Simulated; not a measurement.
Base system: HgTe in the zinc blende structure (space group F-43m, No. 216; a = 6.573 Å). Axes: x, y, z lie along the cube axes.

Calculations: r2SCAN, scalar-relativistic without spin-orbit coupling.

For the base:

The pressure comes out as 0.0 GPa and the shortest interatomic distance is 2.846 Å.

One thing is altered: biaxial strain +3.00 %, plane normal [001], relaxed out of plane (Cartesian); in-plane vectors clamped, the third vector and the atoms free.

### Question
What does the calculation give for the pressure after the change?

### Answer
The pressure (mean of the normal stresses, compression positive) goes from zero to -0.7 GPa.

### Question
How does this affect the energy relative to the base?

### Answer
The energy goes up by 6.9 meV/atom.

### Question
Predict the new shortest interatomic distance.

### Answer
The shortest interatomic distance grows by 0.018 Å to 2.864 Å.

With Hg and Te present, leaving out spin-orbit coupling can change the band edges. Stability against distortions was not tested. All final runs are without spin polarisation.
